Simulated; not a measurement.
Cell and atoms of amorphous Si₃₀N₄₀Ta:

```
TaN40Si30
1.0
    9.29299     0.00000     0.00000
    0.00000     9.29299     0.00000
    0.00000     0.00000     9.29299
Si N Ta
30 40 1
Direct
  0.61101   0.00410   0.70404
  0.74183   0.43828   0.79694
  0.97601   0.64966   0.88508
  0.87153   0.38156   0.49057
  0.44913   0.55293   0.07885
  0.95496   0.37730   0.02923
  0.70086   0.63421   0.03334
  0.46914   0.34871   0.62569
  0.19467   0.22674   0.81420
  0.36011   0.25410   0.08191
  0.14707   0.76599   0.46172
  0.59935   0.82925   0.45615
  0.69106   0.16728   0.97383
  0.90784   0.13105   0.22864
  0.85498   0.68943   0.31744
  0.64657   0.43141   0.33144
  0.39534   0.98183   0.93536
  0.57477   0.04627   0.19390
  0.90182   0.90081   0.05945
  0.15998   0.47790   0.61375
  0.13982   0.60700   0.18689
  0.90274   0.94211   0.51113
  0.50786   0.65953   0.75620
  0.10385   0.91499   0.77082
  0.36938   0.81956   0.23333
  0.37309   0.56132   0.39978
  0.91582   0.18991   0.78735
  0.14579   0.03150   0.28067
  0.13650   0.33250   0.31174
  0.65826   0.13773   0.48389
  0.25336   0.62294   0.52823
  0.24569   0.19199   0.24993
  0.24365   0.89086   0.35137
  0.84249   0.34373   0.67246
  0.44595   0.93637   0.11628
  0.58048   0.03050   0.88100
  0.02963   0.55392   0.04656
  0.34915   0.42376   0.00477
  0.47673   0.72071   0.35441
  0.30813   0.14660   0.93742
  0.60866   0.51990   0.16756
  0.56469   0.82462   0.64592
  0.28490   0.35259   0.68710
  0.05888   0.37989   0.48094
  0.27461   0.86403   0.84543
  0.77224   0.04106   0.60508
  0.76866   0.34466   0.96544
  0.04705   0.84827   0.59455
  0.58115   0.00528   0.37403
  0.04086   0.29985   0.88971
  0.76452   0.05189   0.11784
  0.29610   0.68962   0.11498
  0.79874   0.60039   0.87113
  0.98372   0.06470   0.39044
  0.57447   0.47751   0.72325
  0.24453   0.48178   0.27874
  0.53484   0.67167   0.95086
  0.03018   0.00679   0.13486
  0.97299   0.83854   0.89519
  0.53634   0.17382   0.61812
  0.79568   0.52663   0.39115
  0.78767   0.81377   0.43348
  0.97701   0.30538   0.19989
  0.54193   0.21053   0.11768
  0.74443   0.26852   0.38525
  0.49037   0.42593   0.44508
  0.04038   0.69629   0.31921
  0.09529   0.58064   0.75822
  0.80727   0.74830   0.13700
  0.08291   0.09543   0.73524
  0.26947   0.63511   0.87799
```

Methods: PBE, scalar-relativistic without spin-orbit coupling; r2SCAN, scalar-relativistic without spin-orbit coupling; HSE06, scalar-relativistic without spin-orbit coupling. Neutral PBE cell, which sets geometry, pressure and energy: sampling: a 2×2×2 Γ-centred mesh; Fermi-Dirac width 0.02 eV; collinear spin, started from a total moment of 1 μB. The usual formal charges leave 5 electrons over, so the level spacing at the Fermi energy parts defect or band states and needn't be the band gap. In the spin-polarised cell the level spacing at the Fermi energy can part levels of unlike spin. Exact exchange is cut at the faces of this 9 Å cell, which leaves hybrid gaps a finite-size error.

A CHGNet melt-quench gave the starting glass, which DFT then relaxed. N atoms were pushed apart under 1.9 Å during the dynamics, to hinder bonds among them. The hot cell started wider than the set density and was brought back towards it in steps. It is the lowest in DFT energy of 2 quenches. It is a model cell: composition and starting density were chosen by hand, and all elements were melted together. No dispersion term was used. Its density started from a set value of 3.28 and ended at 3.28 g/cm³. The simulated quench (nominally 450 K/ps over its main leg) is rapid and tends to freeze in more defects than a deposited or slowly cooled glass has. Values belong to this one cell and scatter from quench to quench. The volume was held where the preparation left it.

**Question.** Give the pressure, the energy against reference phases and the spacing of the highest filled and lowest empty levels.

**Answer.** 
Pressure on a 2×2×2 Γ-centred mesh: -4.27 GPa
Largest force and stress component on that mesh (the relaxation ran on the zone centre alone): 0.20 eV/Å and 5.4 GPa
Energy relative to beta Si3N4 + epsilon TaN + silicon (lowest mix at this level among the phases computed, not always the ambient ones): 35.3 kJ/mol of atoms
Level spacing at the Fermi energy on a 2×2×2 Γ-centred mesh (PBE): 0.72 eV
Level spacing at the Fermi energy at the zone centre (PBE): 0.76 eV
Level spacing at the Fermi energy at the zone centre (r2SCAN): 1.29 eV
Level spacing at the Fermi energy at the zone centre (HSE06): 2.01 eV
Distance between the nearest levels spread over more than a fifth of the atoms or a third of the atoms of their main element (six at least) (PBE, zone centre): 2.84 eV
Net moment: 1.00 μB

**Question.** At PBE and the zone centre, how localised are the states just below and above the Fermi level (participation number: the atoms over which a state spreads)?

**Answer.** The highest filled state is spread over 4.5 atoms' worth, largest on Ta71, with weights by element (charge in smoothed Voronoi cells) Ta 0.45, N 0.34, Si 0.20. The lowest empty state is spread over 5.6 atoms' worth, largest on Ta71, with weights by element (charge in smoothed Voronoi cells) Ta 0.40, N 0.33, Si 0.27.

At PBE the levels at both edges of the gap are localised (band-tail or defect states), and the nearest spread-out levels lie 2.8 eV apart at the zone centre.

Neighbours within Si-Si 2.60 Å, Si-N 2.12 Å, Si-Ta 2.78 Å, N-N 1.70 Å, N-Ta 2.65 Å, Ta-Ta 3.12 Å count as bonded. Two cations that share two anions don't count as bonded, nor two that share one unless they lie closer than Si-Si 2.38 Å, Si-Ta 2.71 Å, Ta-Ta 3.04 Å.

Added carriers, by the program with PBE, scalar-relativistic without spin-orbit coupling on the zone centre alone. Charged cells keep the cell fixed and stand in a uniform background, with no image correction, at a width of 0.01 eV; where the count is odd the moment is locked at 1 μB, unless the neutral cell bore moments. Each starts from the undistorted neutral geometry alone. PBE's self-interaction favours spread-out carriers, so it can miss traps that a hybrid finds.

**Question.** What happens at PBE when the cell takes an extra electron and the atoms relax?

**Answer.** Relaxation lowers the charged cell by 0.36 eV. The largest moves are Ta71 0.28 Å, N59 0.18 Å, N68 0.15 Å, Si3 0.14 Å. Bonds broken: N57-Ta71. Bonds formed: N37-Ta71. Made neutral again at that geometry, the cell lies +0.58 eV from the neutral start.

**Question.** What happens at PBE when the cell takes a hole and the atoms relax?

**Answer.** Relaxation lowers the charged cell by 0.33 eV. The largest moves are Ta71 0.17 Å, Si23 0.12 Å, N68 0.10 Å, N45 0.06 Å. No bond crosses its cut-off with a change of over 0.15 Å (metal-metal contacts aside). Made neutral again at that geometry, the cell lies +0.34 eV from the neutral start.

A PBE run started with 1 μB on atoms that lack a bond or may hold spare charge kept moments, at no lower energy.
